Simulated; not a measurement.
Results of HSE06 (PAW) for Mg3TiNO3 (model structure, P4/mmm, No. 123, 8 atoms in the cell).

Input:

Input:
```yaml
crystal:
  lattice:
    - [2.9565624218, 0.0, 0.0]
    - [0.0, 2.9565624218, 0.0]
    - [0.0, 0.0, 8.5920639669]
  atoms:
    - { symbol: Ti, position: [0.0, 0.0, 0.0012658083], spin: 1.0 }
    - { symbol: N, position: [0.5, 0.5, 0.0012664675], spin: 0.0 }
    - { symbol: Mg, position: [0.5, 0.5, 0.2533226461], spin: 0.0 }
    - { symbol: O, position: [0.0, 0.0, 0.2557340563], spin: 0.0 }
    - { symbol: Mg, position: [0.0, 0.0, 0.5012662165], spin: 0.0 }
    - { symbol: O, position: [0.5, 0.5, 0.5012673134], spin: 0.0 }
    - { symbol: Mg, position: [0.5, 0.5, 0.7492093518], spin: 0.0 }
    - { symbol: O, position: [0.0, 0.0, 0.7468001402], spin: 0.0 }
basis:
  ecutwfc: 460
  ecutrho_ratio: 4
  xc_grid: 2
kpoints:
  mp_grid: { grid: [8, 8, 4] }
hamiltonian:
  xc: hse06
  dispersion: none
  pseudopotentials: { kind: paw }
scf:
  occupations: { method: fermi_dirac, width: 0.05 }
  convergence: { dr2_threshold: 0.0000000008 }
output:
  forces: true
  stress: true
  eigenvalues: true
magnetization:
  spin_polarized: true
```

How many irreducible k-points, plane waves at Γ does the program set up, and what pressure does the run end with?

45 irreducible k-points, 1679 plane waves at Γ; P = -0.58 GPa, so the cell is stretched on average and its volume would shrink at this level.

Excerpt of the program's output:

```
WARN the atoms were moved onto the symmetric positions of the space group found under crystal.symmetry.tolerance 1.0e-5 (fractional …
WARN output.stress: scf.exx.energy_threshold = 1e-6 eV is looser than the 8e-8 eV advised for a stress under a hybrid functional (1e-8 eV for each atom of the …
Crystal: 8 atoms, lattice volume = 75.105 Å³
Basis set: ecut = 460 eV, 1679 PW (Γ), exchange–correlation on 48×48×128 points (8 copies of the dense FFT grid, shifted against one another)
Bands: 41, of which v1, the nominal top of the filled ones, is band 33 counted from 1 (32 counted from 0)
Symmetry: 16 space group operations
Space group: P4/mmm (ITA 123), of the structure as read, at distance tolerance 4.2e-5 Å
k-points: 45 of 256
Initial density: superposition of atomic densities (chi_scale 0.1, normalization cell, long waves kept (reshape's long-wave potential 0.84 eV rms))
spin=Collinear: Kerker preconditioning applied to the charge; magnetization (m = ρ↑ − ρ↓) channel mixes plain (no charge-response kernel on spin).
SCF 1 converged in 28 iterations: F = -10368.657262 eV  dr2 = 2.57e-10
Crystal: 8 atoms, lattice volume = 75.105 Å³
Initial density: handed on by an earlier stage of this run
Crystal: 8 atoms, lattice volume = 75.105 Å³
Crystal: 8 atoms, lattice volume = 75.105 Å³
SCF 4 converged in 9 iterations: F = -10368.619433 eV  dr2 = 7.12e-11
Crystal: 8 atoms, lattice volume = 75.105 Å³
SCF 5 converged in 3 iterations: F = -10368.619434 eV  dr2 = 4.12e-11
Magnetization: 0.4590 μB (32.7295 up, 32.2705 down)
Free energy (F): -10368.619434 eV
Internal energy: -10368.613994 eV  (E = F + TS)
E sigma→0 (E₀):  -10368.616714 eV
Fermi energy:    13.575530 eV
--- Forces (eV/Å), atoms counted from 1 ---
  atom   1  Ti    -0.00000000     0.00000000     0.00000000
  atom   2  N      0.00000000     0.00000000     0.00000000
  atom   3  Mg    -0.00000000     0.00000000     0.08789612
  atom   4  O      0.00000000     0.00000000     0.02771612
  atom   5  Mg     0.00000000     0.00000000     0.00000000
  atom   6  O      0.00000000     0.00000000     0.00000000
  atom   7  Mg     0.00000000     0.00000000    -0.08789612
  atom   8  O      0.00000000     0.00000000    -0.02771612
--- Stress (GPa, compression-positive) ---
       -0.752670       0.000000       0.000000
        0.000000      -0.752670       0.000000
        0.000000       0.000000      -0.237109
  P = ⅓ Tr σ = -0.5808 GPa (-5.808 kbar)
```

The PAW data were made under PBE.

The run is spin-polarised with parallel starting moments, which need not be the measured order.

Note: the magnetic order was assumed, not searched for or taken from measurement. Note: the run warned that the count of filled bands differs between k points. Note: PBE has no gap here, and a hybrid on a coarse mesh can open a false one. Note: moments this small hang on the smearing and the k mesh. Note: the moments ended far under their starting size, a low-moment state that need not be the lowest. Note: the relaxation could raise the start's symmetry but not lower it, so the cell can be a saddle point. Note: cell and atoms aren't relaxed at this level (largest force component 0.09 eV/Å, pressure -0.6 GPa).

A model structure was made by putting elements into a prototype or built by hand; it is no filed structure, need not be a known phase, and can be a saddle point held by its symmetry.
